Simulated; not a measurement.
**Effect of pressure 5 GPa on AgI**

Consider AgI in the wurtzite structure (space group P6_3mc, No. 186; a = 4.685 Å, c = 7.662 Å).

The change: a hydrostatic pressure of 5 GPa.

All numbers come from an electronic-structure code, PBE, PAW, cutoff 420 eV, no spin-orbit coupling. k-mesh 8×8×5 (Γ-centred); smearing 0.05 eV (Fermi–Dirac).

```tsv
quantity	base	changed	shift
density	5.35 g/cm³	6.13 g/cm³	+0.78 g/cm³
lattice parameter a	4.685 Å	4.454 Å	-0.231 Å
c/a ratio	1.635	1.662	+0.027
shortest interatomic distance	2.870 Å	2.736 Å	-0.134 Å
enthalpy H = E + PV relative to the base's energy	–	+1.06 eV/atom	–
band gap	1.37 eV	1.36 eV	-0.002 eV
gap character	direct at Γ	direct at Γ	–
width of the top valence band	1.22 eV	1.63 eV	+0.41 eV
electron mass	0.17 mₑ along c, 0.18 mₑ across (at Γ)	0.15 mₑ along c, 0.17 mₑ across (at Γ)	–
valence-band top at Γ (three highest levels, from the VBM)	0.00, 0.00, -0.06 eV	0.00, 0.00, -0.09 eV	–
```

Final structure:

```
AgI
1.0
    4.45386     0.00000     0.00000
   -2.22693     3.85715     0.00000
    0.00000     0.00000     7.40434
Ag I
2 2
Cartesian
  2.22693   1.28572  -0.01959
  0.00000   2.57144   3.68258
  2.22693   1.28572   4.64878
  0.00000   2.57144   0.94661
```

With I present, leaving out spin-orbit coupling can change the band edges. Load acts through the strain it causes; cell and atoms are relaxed under it. Effective masses come from finite differences of ±0.01 Å⁻¹. Whether these cells are dynamically stable was not tested. Real AgI turns to the denser rock-salt phase well below 5 GPa; that phase was not computed, so the compressed wurtzite cell here is hypothetical.
